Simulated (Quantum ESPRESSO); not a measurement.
One base run on Ti₃NbAl₂ (P-3m1, 6 atoms in the cell) and variants with one to three settings moved

```
CELL_PARAMETERS angstrom
      4.58454     0.00000     0.00000
     -2.29227     3.97033     0.00000
      0.00000     0.00000     5.46756
ATOMIC_POSITIONS crystal
  Ti 0.33333 0.66667 0.72830
  Ti 0.66667 0.33333 0.27170
  Ti 0.00000 0.00000 0.00000
  Al 0.33333 0.66667 0.23351
  Al 0.66667 0.33333 0.76649
  Nb 0.00000 0.00000 0.50000
```

Base run A: PBEsol, PseudoDojo standard norm-conserving (PBESOL) pseudopotentials (Quantum ESPRESSO), self-consistent single point.

Its settings: ecutwfc = 85 Ry; occupations = smearing; smearing = marzari-vanderbilt; degauss = 0.0036749 Ry; potentials = {Ti: Ti.upf, Al: Al.upf, Nb: Nb.upf}; K_POINTS = automatic 6 6 4 0 0 0; conv_thr = 1e-11 Ry; mixing_beta = 0.4.

The starting cell comes from a database of computed structures (which also holds hypothetical and non-ambient phases and stackings), without a prior relaxation at this level. Spin polarisation is off. In the base run, with a pressure of about -3 GPa the cell is away from its equilibrium volume at this level.

ΔF is the free energy per atom less that of run A. A dash stands where there is no value to compare (another energy zero or no entropy term, no result, no spin, no clean gap, or a mesh too coarse for one). Absolute energies have different zeros for different potentials, functionals, Hubbard and dispersion terms and are not compared across them.

Run A gave: pressure (GPa) -3.06; largest force (eV/Å) 0.070.

Runs:
- B: vdw_corr: default → grimme-d3; dftd3_version: default → 4; dftd3_threebody: default → true [PBEsol-D3(BJ) with three-body term]
- C: degauss: 0.0036749 Ry → 0.02205 Ry
- D: ecutrho: default → 170 Ry
- E: conv_thr: 1e-11 Ry → 7.3e-10 Ry
- F: mixing_ndim: default → 2
- G: use_all_frac: default → true

### Question
What does run C change against A?

### Answer
The free energy is nearly the same (within 1 meV/atom), the pressure stays near -3.12 GPa while the zz stress (positive for compression) goes from -3.42 to -2.98 GPa and the largest force goes from 0.070 to 0.043 eV/Å. This holds for the 6 6 4 mesh; no denser mesh was run, so part of the shift in stress and force may come from the k-point sampling.

### Question
What does run B change against A?

### Answer
The pressure goes from -3.06 to -7.35 GPa and the largest force moves little (0.070 to 0.069 eV/Å). The added attraction pulls the cell towards a smaller volume. D3 leaves out the screening by a metal's electrons, so this shift is no sign of a better description of the alloy.

| run | ΔF (meV/atom) | pressure (GPa) | largest force (eV/Å) |
|---|---|---|---|
| A | 0.00 | -3.06 | 0.070 |
| B | – | -7.35 | 0.069 |
| C | 0.56 | -3.12 | 0.043 |
| D | -0.03 | -3.06 | 0.069 |
| E | 0.00 | -3.06 | 0.070 |
| F | 0.00 | -3.06 | 0.070 |
| G | 0.00 | -3.06 | 0.070 |
